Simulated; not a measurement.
BeO-ML monolayer (BeO-ML a predicted or substrate-bound sheet, here free), on its own PBE lattice.

```
CELL_PARAMETERS angstrom
      2.67425     0.00000     0.00000
     -1.33712     2.31597     0.00000
      0.00000     0.00000    18.00000
ATOMIC_POSITIONS crystal
  Be 0.33333 0.66667 0.50000
  O  0.66667 0.33333 0.50000
```

Methods: PBE+D3(BJ) (plane waves to 420 eV, PAW); r2SCAN (plane waves to 500 eV, PAW); HSE06 (plane waves to 420 eV, PAW). Geometries and values that name no level are of the first. No spin–orbit coupling; PBE gaps are too small against experiment. Its k-point mesh 15×15×1, Fermi–Dirac width 0.01 eV. HSE06 ran on meshes of its own (9×9×1); its edges and gaps are taken over the mesh and over extra points off it, mostly where PBE has its edges.

All levels ran on one geometry.

```tsv
level	mesh	gap (eV)
PBE	15×15×1	5.34
r2SCAN	15×15×1	6.06
HSE06	9×9×1	?
```

Task: What belongs in the gaps?

Result: 
- HSE06, gap (eV): 6.79
